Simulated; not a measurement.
Convergence study of the plane-wave cutoff for BaSn₃Au (I4mm, 5 atoms in the cell)

```yaml
crystal:
  lattice:
    - [-2.52253, 2.52253, 5.57728]
    - [2.52253, -2.52253, 5.57728]
    - [2.52253, 2.52253, -5.57728]
  atoms:
    - { symbol: Ba, position: [0.00476, 0.00476, 0.00000] }
    - { symbol: Sn, position: [0.60129, 0.60129, 0.00000] }
    - { symbol: Sn, position: [0.74955, 0.24955, 0.50000] }
    - { symbol: Sn, position: [0.24955, 0.74955, 0.50000] }
    - { symbol: Au, position: [0.35723, 0.35723, 0.00000] }
```

Method of the run: LDA (PW92), default PAW files made with PBE (plane waves).

Base settings: basis.ecutwfc = 420 eV; kpoints.mp_grid.grid = 5 5 5; hamiltonian.xc = lda; hamiltonian.pseudopotentials = {kind: paw} (the program's default PAW files); scf.occupations.method = fermi_dirac; scf.occupations.width = 0.1 eV.

The second cell is the first with its lattice scaled by 0.98.

The mesh stays at the base's, so the ladder's end is converged at best in this setting alone.

The first pressure column holds the program's estimate of the finite-basis (Pulay) stress, which hides part of the cutoff error; the other is without it.

Only quantities that move along the ladder and can be compared are tabulated.

The count of work is k-points × plane waves × bands × iterations; it is no time. 

The starting cell comes from a database of computed structures (which also holds hypothetical and non-ambient phases and stackings), without a prior relaxation at this level. Its lattice was rescaled by up to half a per cent. One atom was moved a little off its site on purpose.

Steps (basis.ecutwfc): 145 eV; 170 eV; 190 eV; 210 eV; 230 eV; 250 eV; 295 eV; 335 eV; 380 eV; 420 eV; 460 eV; 505 eV; 565 eV; 630 eV; 735 eV; 840 eV; 1010 eV.

Question: What is the coarsest basis.ecutwfc that holds the pressure without the Pulay estimate within 0.1 GPa of the last step, with all finer ones?

Answer: 380 eV, at 0.23 of the last step's count of work; the step before is off by 0.42 GPa.

Question: What is the coarsest basis.ecutwfc that holds the energy of the compressed cell less the first within 0.2 meV/atom of the last step, with all finer ones?

Answer: 420 eV, at 0.27 of the last step's count of work; the step before is off by 0.24 meV/atom.

Question: What is the coarsest basis.ecutwfc that holds the forces within 0.02 eV/Å of the last step, with all finer ones?

Answer: 335 eV, at 0.19 of the last step's count of work; the step before is off by 0.023 eV/Å.

| basis.ecutwfc | free energy less the last step's (meV/atom) | energy of the compressed cell less the first (meV/atom) | pressure (GPa) | pressure without the Pulay estimate (GPa) | largest difference of a force vector from the last step's (eV/Å) | count of work / last |
|---|---|---|---|---|---|---|
| 145 eV | 41663.13 | 80.16 | 0.94 | -840.90 | 1.508 | 0.067 |
| 170 eV | 16299.17 | -122.62 | -5.86 | -404.17 | 0.224 | 0.076 |
| 190 eV | 7476.57 | -59.36 | -4.22 | -214.14 | 0.061 | 0.082 |
| 210 eV | 3379.33 | -37.71 | -3.41 | -111.36 | 0.353 | 0.096 |
| 230 eV | 1475.59 | 3.45 | -2.28 | -56.58 | 0.207 | 0.11 |
| 250 eV | 609.08 | -1.27 | -1.91 | -28.12 | 0.140 | 0.13 |
| 295 eV | 66.60 | -9.82 | -2.58 | -6.51 | 0.023 | 0.16 |
| 335 eV | 7.64 | -11.79 | -2.77 | -3.24 | 0.007 | 0.19 |
| 380 eV | 1.94 | -12.38 | -2.80 | -2.84 | 0.001 | 0.23 |
| 420 eV | 1.06 | -12.50 | -2.81 | -2.83 | 0.001 | 0.27 |
| 460 eV | 0.60 | -12.58 | -2.81 | -2.83 | 0.000 | 0.31 |
| 505 eV | 0.41 | -12.60 | -2.82 | -2.82 | 0.000 | 0.35 |
| 565 eV | 0.27 | -12.61 | -2.82 | -2.82 | 0.000 | 0.42 |
| 630 eV | 0.11 | -12.61 | -2.82 | -2.82 | 0.000 | 0.49 |
| 735 eV | 0.03 | -12.61 | -2.82 | -2.82 | 0.000 | 0.62 |
| 840 eV | 0.02 | -12.61 | -2.82 | -2.82 | 0.000 | 0.75 |
| 1010 eV | 0.00 | -12.61 | -2.82 | -2.82 | 0.000 | 1.0 |

The energy difference between the two cells stays within 1 meV/atom of the last step's from 335 eV on, the total only from 460 eV on: much of the error is common to both cells and cancels.

At the lowest cutoff the pressure without the Pulay estimate lies 838 GPa under the last step's, the usual sign of Pulay stress in an incomplete plane-wave basis.

Keys are those of the program.
